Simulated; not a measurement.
## MgB2, response to strain

Consider MgB$_{2}$ (space group P6/mmm, No. 191; a = 3.075 Å, c = 3.525 Å; relaxed with 0.1 eV smearing). Axes: x lies along a and z along c of the hexagonal cell.

Strains are applied to the cell and any free atomic positions relax; under biaxial strain the out-of-plane vector relaxes too.

The values are results of PBE (PAW; 420 eV plane waves; no spin-orbit coupling), not measurements.

Candidates:
(a) biaxial strain −3.00 %, plane normal [001], relaxed out of plane
(b) biaxial strain +2.00 %, plane normal [001], relaxed out of plane
(c) biaxial strain −2.50 %, plane normal [001], relaxed out of plane
(d) biaxial strain −2.00 %, plane normal [001], relaxed out of plane
(e) biaxial strain −1.50 %, plane normal [001], relaxed out of plane

### Question
Order them by out-of-plane strain, lowest first.

### Answer
(b) biaxial strain +2.00 %, plane normal [001], relaxed out of plane (-0.54 %), (e) biaxial strain −1.50 %, plane normal [001], relaxed out of plane (+0.36 %), (d) biaxial strain −2.00 %, plane normal [001], relaxed out of plane (+0.47 %), (c) biaxial strain −2.50 %, plane normal [001], relaxed out of plane (+0.57 %), (a) biaxial strain −3.00 %, plane normal [001], relaxed out of plane (+0.67 %)

No phonon test of stability was made. The final runs are not spin-polarised.
